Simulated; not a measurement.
# A computed series for Hf: response to strain

Consider Hf in the hcp (Mg type) structure (space group P6_3/mmc, No. 194; a = 3.1983 Å, c = 5.0488 Å; relaxed with 0.1 eV smearing).

Strains are applied to the cell and any free atomic positions relax.

Calculations: r2SCAN (plane waves to 500 eV, PAW, without spin-orbit coupling).

Candidates:
(a) isotropic strain −1.50 %
(b) isotropic strain −2.50 %
(c) isotropic strain −0.50 %
(d) isotropic strain −2.00 %

Notes on the quantities. energy relative to the base: free energy F.

Order them by energy relative to the base, lowest first.

(c) isotropic strain −0.50 % (+1.7 meV/atom), (a) isotropic strain −1.50 % (+16 meV/atom), (d) isotropic strain −2.00 % (+29 meV/atom), (b) isotropic strain −2.50 % (+46 meV/atom)

No phonon test of stability was made. All final runs are without spin polarisation.

The program is an electronic-structure code.
